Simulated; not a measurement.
Perovskite-rhombo BaTiO3 (model structure), treated with PBEsol (PAW).

Settings: plane-wave cutoff 500 eV, 8×8×8 k mesh, gaussian smearing 0.02 eV, no spin polarisation, scalar-relativistic PAW data made under PBE.

Cell (relaxed at this level):

```
CELL_PARAMETERS angstrom
      2.82419    -2.81751    -0.00050
      2.82419     2.81751    -0.00050
      0.01405     0.00000     3.98926
ATOMIC_POSITIONS crystal
  Ba 0.99912 0.99912 0.99912
  Ti 0.48800 0.48800 0.48800
  O  0.51118 0.51118 0.01751
  O  0.51118 0.01751 0.51118
  O  0.01751 0.51118 0.51118
```

**Question.** What does this level give for the band gap?

**Answer.** 
- band gap = 2.32 eV (on the SCF k mesh)

Note: the relaxation could raise the start's symmetry but not lower it, so the cell can be a saddle point.

Spin–orbit coupling is not included.

Static lattice: no zero-point or thermal effects.

It cost roughly 100 core-seconds of CPU time.

A model structure was made by putting elements into a prototype or built by hand; it is no filed structure, need not be a known phase, and can be a saddle point held by its symmetry.

The program is an electronic-structure code.
